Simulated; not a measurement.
System: WSe2 (P-3m1, No. 164, 12 atoms in the cell: a slab of four WSe2 layers with vacuum along c, not the bulk crystal; start mp-1028698; a measured phase of this formula has another space group). Method: LDA (plane waves, PAW).

Numerical settings: plane-wave cutoff 520 eV, 12×12×1 k mesh (along the axes of the cell as run), Fermi–Dirac smearing 0.01 eV, no spin polarisation, scalar-relativistic PAW data made under PBE.

Cell (relaxed at this level):

```yaml
crystal:
  lattice:
    - [3.24925, 0.00000, 0.00000]
    - [-1.62462, 2.81393, 0.00000]
    - [0.00000, 0.00000, 34.54872]
  atoms:
    - { symbol: W, position: [0.66667, 0.33333, 0.90725] }
    - { symbol: W, position: [0.33333, 0.66667, 0.09275] }
    - { symbol: W, position: [0.66667, 0.33333, 0.27810] }
    - { symbol: W, position: [0.33333, 0.66667, 0.72190] }
    - { symbol: Se, position: [0.33333, 0.66667, 0.95550] }
    - { symbol: Se, position: [0.66667, 0.33333, 0.04450] }
    - { symbol: Se, position: [0.33333, 0.66667, 0.32625] }
    - { symbol: Se, position: [0.66667, 0.33333, 0.67375] }
    - { symbol: Se, position: [0.66667, 0.33333, 0.77016] }
    - { symbol: Se, position: [0.33333, 0.66667, 0.22984] }
    - { symbol: Se, position: [0.66667, 0.33333, 0.14100] }
    - { symbol: Se, position: [0.33333, 0.66667, 0.85900] }
```

### Question
Give the computed band gap and Γ–Γ gap.

### Answer

- band gap: 1.02 eV (on the SCF k mesh)
- Γ–Γ gap: 2.78 eV

Note: the relaxation could not lower the start's symmetry, so the cell can be a saddle point above a distorted one.

Spin–orbit coupling is not included.

The computed numbers hold no vibrational or temperature effects.

A start named mp-… is a Materials Project structure, which need not be a measured phase.
